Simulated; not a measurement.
**Li, response to strain**

Consider Li in the bcc (W type) structure (space group Im-3m, No. 229; a = 3.434 Å; relaxed with 0.1 eV smearing). Axes: x, y, z lie along the cube axes.

Strains are applied to the cell and any free atomic positions relax.

All numbers come from PBEsol, spin-orbit coupling left out.

Notes on the quantities. energy relative to the base: free energy F; pressure: mean of the normal stresses, compression positive.

```
variant                         shortest interatomic distance  energy relative to the base  pressure
------------------------------  -----------------------------  ---------------------------  --------
base                                                  2.974 Å                   0 meV/atom   0.0 GPa
uniaxial strain ε_zz = −3.00 %                        2.945 Å                +0.9 meV/atom   0.4 GPa
uniaxial strain ε_zz = −2.50 %                        2.950 Å                +0.6 meV/atom   0.4 GPa
uniaxial strain ε_zz = −2.00 %                        2.954 Å                +0.4 meV/atom   0.3 GPa
uniaxial strain ε_zz = −1.50 %                        2.959 Å                +0.2 meV/atom   0.2 GPa
uniaxial strain ε_zz = −0.50 %                        2.969 Å                 0.0 meV/atom   0.1 GPa
uniaxial strain ε_zz = +0.50 %                        2.979 Å                 0.0 meV/atom  -0.1 GPa
uniaxial strain ε_zz = +1.00 %                        2.984 Å                +0.1 meV/atom  -0.1 GPa
uniaxial strain ε_zz = +1.50 %                        2.989 Å                +0.2 meV/atom  -0.2 GPa
uniaxial strain ε_zz = +2.00 %                        2.994 Å                +0.3 meV/atom  -0.3 GPa
```

Stability against distortions was not tested.
